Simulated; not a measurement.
By PBEsol, the system below comes out a metal.

Data:

```xyz
1
Lattice="2.7456 0.0000 0.0000 -0.9152 2.5886 0.0000 0.9152 1.2943 2.2418" Properties=species:S:1:pos:R:3 pbc="T T T"
W      0.0000     0.0000     0.0000
```

Space group of this cell: Im-3m, bcc (W type). The cell is taken as given; by PBEsol its mean pressure is -4.9 GPa.

Computed with PBEsol (plane waves, PAW).

The current runs along the normal of the first two printed vectors; no spin-orbit coupling. Scaled by the factor s: both lengths across the current (ions clamped). Meshes 26×26×26 and 36×36 across the current in all rows.

| s | mean pressure (GPa) | ballistic conductance per area (both spins) (× 10¹⁵ S/m²) |
|---|---|---|
| 0.98 | 8.6 | ? |
| 1.00 | -4.9 | 0.90 |
| 1.02 | -15.8 | 0.82 |

Problem. Take the slope of the ballistic conductance per area (both spins) against ln s from the two given rows, extrapolate to s = 0.98, and say what the run there gives.

Solution. Slope = (0.82 − 0.90) / ln 1.02 = -4.04 × 10¹⁵ S/m². The line gives 0.90 + (-4.04) × ln 0.98 = 0.98 × 10¹⁵ S/m². The run gives 0.96 × 10¹⁵ S/m², close to the line: a difference this small can't be told from the rounding of the two-digit values.
